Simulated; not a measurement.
Start of a relaxation of a one-dimensional MgO body, 12 atoms a period:

```yaml
crystal:
  lattice:
    - [15.00000, 0.00000, 0.00000]
    - [0.00000, 14.50000, 0.00000]
    - [0.00000, 0.00000, 4.04000]
  atoms:
    - { symbol: Mg, position: [0.63063, 0.50000, 0.00000] }
    - { symbol: O, position: [0.56531, 0.61703, 0.00000] }
    - { symbol: Mg, position: [0.43469, 0.61703, 0.00000] }
    - { symbol: O, position: [0.36937, 0.50000, 0.00000] }
    - { symbol: Mg, position: [0.43469, 0.38297, 0.00000] }
    - { symbol: O, position: [0.56531, 0.38297, 0.00000] }
    - { symbol: O, position: [0.63063, 0.50000, 0.50000] }
    - { symbol: Mg, position: [0.56531, 0.61703, 0.50000] }
    - { symbol: O, position: [0.43469, 0.61703, 0.50000] }
    - { symbol: Mg, position: [0.36937, 0.50000, 0.50000] }
    - { symbol: O, position: [0.43469, 0.38297, 0.50000] }
    - { symbol: Mg, position: [0.56531, 0.38297, 0.50000] }
```

Calculation: PBE (plane waves to 420 eV, PAW). Mesh 1×1×8. No spin polarisation. Periodic along z alone, with about 11 Å of vacuum beside it. A hypothetical model. Fermi–Dirac width 0.02 eV. Atoms and the period are free.

Problem. What does it relax into, and how much energy is released?

Solution. The free energy falls by 0.441 eV a period.

```yaml
crystal:
  lattice:
    - [15.00000, 0.00000, 0.00000]
    - [0.00000, 14.50000, 0.00000]
    - [0.00000, 0.00000, 3.94798]
  atoms:
    - { symbol: Mg, position: [0.63270, 0.50000, 0.00000] }
    - { symbol: O, position: [0.56954, 0.62461, 0.00000] }
    - { symbol: Mg, position: [0.43365, 0.61888, 0.00000] }
    - { symbol: O, position: [0.36091, 0.50000, 0.00000] }
    - { symbol: Mg, position: [0.43365, 0.38112, 0.00000] }
    - { symbol: O, position: [0.56954, 0.37539, 0.00000] }
    - { symbol: O, position: [0.63909, 0.50000, 0.50000] }
    - { symbol: Mg, position: [0.56635, 0.61888, 0.50000] }
    - { symbol: O, position: [0.43046, 0.62461, 0.50000] }
    - { symbol: Mg, position: [0.36730, 0.50000, 0.50000] }
    - { symbol: O, position: [0.43046, 0.37539, 0.50000] }
    - { symbol: Mg, position: [0.56635, 0.38112, 0.50000] }
```
